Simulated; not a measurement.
O on the 1x1 (101) surface of anatase TiO2 (cut with top plane O), one in a 2x1 cell, started at the site 'over Ti at depth 0.9 Å'

Calculation: HSE06, at the PBE geometry (plane waves to 420 eV, PAW).

Set-up: 37 atoms, 9.4 Å thick at the start under the adsorbate (thin: gaps and levels are the slab's own); mesh 2x3x1; 0.01 eV smearing; dipole correction on; single point; no symmetry held, on the structure that PBE left; spin-polarised, ending with about 2.0 μB a cell; orders that need a larger cell were not tried, no spin-orbit, no U, no dispersion correction. The run was started with 2 μB on the adsorbed O and stayed in this triplet state, with no O–O bond to the surface. A non-magnetic peroxide, in which the adsorbed O binds to a surface O, is a different state and may well lie lower, so the adsorption energy is that of the triplet adatom only. The program's check for a lower electronic state was not made.

| Property | Value |
|---|---|
| adsorption energy against ½ O2(g) at the same level | 2.43 eV |
| gap of the slab on its k-mesh | 2.56 eV |
| highest filled level below the top vacuum level | 8.69 eV |
| change of the step from the bottom to the top vacuum level, against the clean slab | 0.14 eV |
| height of the binding atom over the mean of the host atoms within 0.3 Å of the top one | 1.027 Å |
| magnetic moment of the cell | 2.00 μB |
| nearest host atoms of the binding atom | Ti at 1.99 Å, O at 2.20 Å, O at 2.25 Å |
| note | the adsorbate left its starting site by 0.7 Å |

A negative adsorption energy means that the adsorbate is more stable on the surface than in its reference.
